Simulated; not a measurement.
Effect of pressure 0.9 GPa on InAs

The parent structure is InAs in the zinc blende structure (space group F-43m, No. 216; a = 6.1084 Å).

Now apply this change: a hydrostatic pressure of 0.9 GPa.

Computed with r2SCAN (PAW, spin-orbit coupling left out), earlier PAW set. Settings: 9×9×9 k-points, 0.05 eV Fermi–Dirac smearing.

Density: 5.61 g/cm³ (base 5.53 g/cm³)
Shortest interatomic distance: 2.632 Å (base 2.645 Å)
Band gap: 0.16 eV (base 0.08 eV)

Load acts through the strain it causes; cell and atoms are relaxed under it. No phonon test of stability was made. The zero or small gap of InAs can change with the level of theory.
